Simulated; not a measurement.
Consider SnO in the litharge type structure (space group P4/nmm, No. 129; a = 3.836 Å, c = 4.757 Å; layered, stacked along the Cartesian z axis). Axes: x, y, z lie along a, b, c of the conventional cell.

Structures relaxed with PBE-D3(BJ), PAW, 420 eV (scalar-relativistic without spin-orbit coupling), earlier PAW set.

Base:

Simulated powder pattern, Cu Kα, λ = 1.54184 Å (kinematic, ideal powder, no thermal factors, no anomalous dispersion; the 8 strongest lines at most, above 2 %, up to 2θ = 90°):

| 2θ (°) | I/Imax (%) | hkl |
|---|---|---|
| 29.92 | 100 | (101) |
| 33.02 | 28 | (110) |
| 37.82 | 9.8 | (002) |
| 47.40 | 18 | (200) |
| 51.07 | 28 | (112) |
| 57.07 | 31 | (211) |
| 63.48 | 11 | (103) |
| 82.91 | 10 | (213) |

One thing is altered: uniaxial strain ε_yy = −0.77 %, all other strain components held at zero; the atoms relax in the strained cell.

After the change:

Simulated powder pattern, Cu Kα, λ = 1.54184 Å (kinematic, ideal powder, no thermal factors, no anomalous dispersion; the 8 strongest lines at most, above 2 %, up to 2θ = 90°):

| 2θ (°) | I/Imax (%) | hkl |
|---|---|---|
| 29.92 | 100 | (101) |
| 30.07 | 99 | (011) |
| 33.15 | 56 | (110) |
| 37.82 | 20 | (002) |
| 47.40 | 18 | (200) |
| 51.16 | 55 | (112) |
| 57.15 | 31 | (211) |
| 57.41 | 31 | (121) |

The indices refer to the base's conventional cell; one index is shown for lines that coincide. The space group is now Pmmn (No. 59).

Whether these cells are dynamically stable was not tested. All final runs are without spin polarisation.
